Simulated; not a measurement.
Structure of amorphous Zr$_{20}$O$_{41}$Be (periodic cell):

```
BeZr20O41
1.0
    9.70953     0.14175     0.16478
    0.14175     8.88201    -0.06858
    0.16478    -0.06858     9.15319
Zr O Be
20 41 1
Direct
  0.51678   0.00184   0.70581
  0.55265   0.40272   0.00712
  0.96981   0.24631   0.06375
  0.76109   0.29830   0.35355
  0.80615   0.32131   0.73187
  0.25365   0.67076   0.59245
  0.71491   0.05864   0.00019
  0.14051   0.05300   0.44843
  0.72872   0.66079   0.18669
  0.04510   0.57245   0.87889
  0.40169   0.76706   0.95049
  0.57696   0.64753   0.50993
  0.31425   0.13740   0.11082
  0.11907   0.40949   0.32211
  0.22299   0.26526   0.75925
  0.10428   0.94282   0.84960
  0.72194   0.67359   0.83380
  0.92150   0.73687   0.52926
  0.42847   0.30226   0.44168
  0.52281   0.95081   0.29925
  0.53206   0.16544   0.07883
  0.17821   0.75152   0.94744
  0.69687   0.89357   0.16658
  0.87858   0.26635   0.52840
  0.44096   0.70911   0.71140
  0.86809   0.66281   0.99658
  0.78544   0.63337   0.39710
  0.34725   0.09724   0.34048
  0.00228   0.33095   0.83795
  0.38082   0.91320   0.12618
  0.53207   0.90289   0.51162
  0.15163   0.13603   0.96864
  0.54202   0.71369   0.30661
  0.82151   0.14446   0.18810
  0.37660   0.55926   0.02691
  0.61736   0.41565   0.50426
  0.63518   0.46629   0.79992
  0.33472   0.97215   0.83329
  0.64521   0.44099   0.20041
  0.67525   0.13473   0.76009
  0.31848   0.36115   0.22342
  0.24933   0.86440   0.49166
  0.38083   0.53590   0.47239
  0.20746   0.49442   0.74297
  0.72726   0.77556   0.63882
  0.40745   0.20343   0.64410
  0.76995   0.29211   0.96597
  0.05517   0.76200   0.70918
  0.59677   0.64718   0.01414
  0.59984   0.88840   0.88607
  0.19529   0.29510   0.49795
  0.11533   0.45166   0.06655
  0.10645   0.17224   0.24267
  0.97155   0.92415   0.43822
  0.91705   0.01283   0.93085
  0.08836   0.59803   0.45007
  0.34970   0.30475   0.94257
  0.88374   0.55138   0.72156
  0.92474   0.40647   0.24254
  0.59531   0.15916   0.37627
  0.11754   0.08434   0.67355
  0.27766   0.43594   0.05911
```

Methods: PBE, scalar-relativistic without spin-orbit coupling; r2SCAN, scalar-relativistic without spin-orbit coupling; HSE06, scalar-relativistic without spin-orbit coupling. Neutral PBE cell, which sets geometry, pressure and energy: sampling: a 2×2×2 Γ-centred mesh; Fermi-Dirac width 0.02 eV; no spin polarisation. Exact exchange is cut at the faces of this 9 Å cell, which leaves hybrid gaps a finite-size error.

It comes from a melt-quench run on a machine-learned potential (CHGNet), relaxed afterwards by DFT. O atoms were pushed apart during the dynamics, to hinder bonds among them. The hot cell started wider than the set density and was brought back towards it in steps. It is the lowest in DFT energy of 2 quenches. It is a model cell: composition and starting density were chosen by hand, and all elements were melted together. No dispersion term was used. The simulated quench is rapid and tends to freeze in more defects than a deposited or slowly cooled glass has. A cell of this size samples the disorder only roughly. The volume was held where the preparation left it and the shape relaxed.

Q: Give the pressure and the spacing of the highest filled and lowest empty levels.

A: 
```json
{
  "Pressure on a 2×2×2 Γ-centred mesh": "2.30 GPa",
  "Largest force and stress component on that mesh (the relaxation ran on the zone centre alone)": "0.11 eV/Å and 2.3 GPa",
  "Level gap on a 2×2×2 Γ-centred mesh (PBE)": "3.45 eV",
  "Level gap at the zone centre (PBE)": "3.54 eV",
  "Level gap at the zone centre (r2SCAN)": "4.00 eV",
  "Level gap at the zone centre (HSE06)": "5.10 eV",
  "Distance between the nearest levels spread over more than a fifth of the atoms or a third of the atoms of their main element (six at least) (PBE, zone centre)": "3.77 eV"
}
```

Q: At PBE and the zone centre, how localised are the states just below and above the Fermi level (participation number: the atoms over which a state spreads)?

A: The highest filled state is spread over 5.4 atoms' worth, largest on O34, with weights by element (charge in smoothed Voronoi cells) O 0.94, Zr 0.06, Be 0.00. The lowest empty state is spread over 14.5 atoms' worth, largest on Zr6, with weights by element (charge in smoothed Voronoi cells) Zr 0.64, O 0.36, Be 0.00.

At PBE the levels at the filled edge of the gap are localised (band-tail or defect states).

Cut-offs for bonds: Zr-Zr 3.41 Å, Zr-O 2.58 Å, Zr-Be 2.76 Å, O-O 1.58 Å, O-Be 1.94 Å, Be-Be 2.11 Å. Two cations that share two anions don't count as bonded, nor two that share one unless they lie closer than Zr-Zr 3.32 Å, Zr-Be 2.69 Å, Be-Be 2.05 Å.

Added carriers, by PBE, scalar-relativistic without spin-orbit coupling on the zone centre alone. Charged cells keep the cell fixed and stand in a uniform background, with no image correction, at a width of 0.01 eV; where the count is odd the moment is locked at 1 μB, unless the neutral cell bore moments. Each starts from the undistorted neutral geometry alone. PBE's self-interaction favours spread-out carriers, so it can miss traps that a hybrid finds.

Q: What happens at PBE when the cell takes an extra electron and the atoms relax?

A: Relaxation lowers the charged cell by 0.23 eV. The largest moves are O25 0.15 Å, O22 0.14 Å, O43 0.09 Å, O36 0.08 Å. The level that holds the added charge spreads over 8.5 atoms' worth, most on Zr6 (weight 0.29): a partly localised carrier. No bond crosses its cut-off with a change of over 0.15 Å (metal-metal contacts aside). Made neutral again at that geometry, the cell lies +0.38 eV from the neutral start.

Q: What happens at PBE when the cell takes a hole and the atoms relax?

A: Relaxation lowers the charged cell by 0.32 eV. The largest moves are O47 0.17 Å, Zr4 0.17 Å, O34 0.16 Å, O37 0.15 Å. The level that was emptied spreads over 3.3 atoms' worth, most on O34 (weight 0.45): a localised (trapped) carrier, which neighbours of that atom can share. No bond crosses its cut-off with a change of over 0.15 Å (metal-metal contacts aside). Made neutral again at that geometry, the cell lies +0.88 eV from the neutral start.
